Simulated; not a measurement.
Start from TiSi2 (space group Fddd, No. 70; a = 4.806 Å, b = 8.265 Å, c = 8.565 Å). Axes: x, y, z lie along a, b, c of the conventional cell.

Computed with Kohn–Sham DFT with the PBE functional, run with PAW and 420 eV plane waves, spin-orbit coupling left out, earlier PAW set.

Strains are applied to the cell and any free atomic positions relax; under biaxial strain the out-of-plane vector relaxes too.

One change was made to it. Results:

The pressure (mean of the normal stresses, compression positive) goes from zero to -5.7 GPa; the energy grows by 26 meV/atom; the band gap remains zero; the shortest interatomic distance grows by 0.0134 Å to 2.548 Å.

Problem. Name the change that was made.
A) biaxial strain +3.24 %, plane normal [001], relaxed out of plane
B) biaxial strain +0.90 %, plane normal [001], relaxed out of plane
C) tensor shear ε_xy = +0.78 %

Solution. A, biaxial strain +3.24 %, plane normal [001], relaxed out of plane. For comparison, the energy relative to the base in the other runs: tensor shear ε_xy = +0.78 % gives +1.2 meV/atom; biaxial strain +0.90 %, plane normal [001], relaxed out of plane gives +2.1 meV/atom.

Without a gap, meshes like the base's 13×13×13 leave anisotropic stresses uncertain by several tenths of a GPa, and small strain energies with them. Stability against distortions was not tested. All final runs are without spin polarisation.
